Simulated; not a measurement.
Base system: Cs$_{2}$AgBiBr$_{6}$ (space group Fm-3m, No. 225).

```xyz
10
Lattice="0.0000 5.7396 5.7396 5.7396 0.0000 5.7396 5.7396 5.7396 0.0000" Properties=species:S:1:pos:R:3 pbc="T T T"
Bi     0.0000     0.0000     0.0000
Ag     5.7396     5.7396     5.7396
Cs     2.8698     2.8698     2.8698
Cs     8.6093     8.6093     8.6093
Br     5.7396     2.8852     5.7396
Br     8.5939     5.7396     5.7396
Br     5.7396     8.5939     5.7396
Br     2.8852     5.7396     5.7396
Br     5.7396     5.7396     2.8852
Br     5.7396     5.7396     8.5939
```

Cartesian axes are those of the cell as printed.

Level of theory: PBE, PAW, 420 eV (no spin-orbit coupling).

For the base:

| Property | Value |
|---|---|
| Shortest interatomic distance | 2.854 Å |
| Hole mass | 0.21 mₑ along k, 0.82 mₑ across (at X) |
| Pressure | -0.1 kbar |

Modification: uniaxial strain ε_zz = −1.50 %, all other strain components held at zero, atoms relaxed at fixed cell.

Task: Predict the new shortest interatomic distance.

Result: The shortest interatomic distance drops by 0.069 Å, from 2.854 Å to 2.785 Å.

Task: Estimate the effect on the hole mass.

Result: The hole mass changes from 0.21 mₑ along k, 0.82 mₑ across (at X) to 0.20 mₑ along k, 0.70 mₑ across (at X).

Task: Estimate the effect on the pressure.

Result: The pressure (mean of the normal stresses, compression positive) rises by 3.4 kbar, from -0.1 kbar to 3.3 kbar.

Task: Predict the new largest internal atomic displacement.

Result: The largest internal atomic displacement amounts to 0.026 Å.

With Bi present, leaving out spin-orbit coupling can change the band edges. The levels and masses belong to the bands next to the band gap. Masses are band curvatures over ±0.01 Å⁻¹ around the edge. Along k means along the line from Γ to the band edge. No phonon test of stability was made.
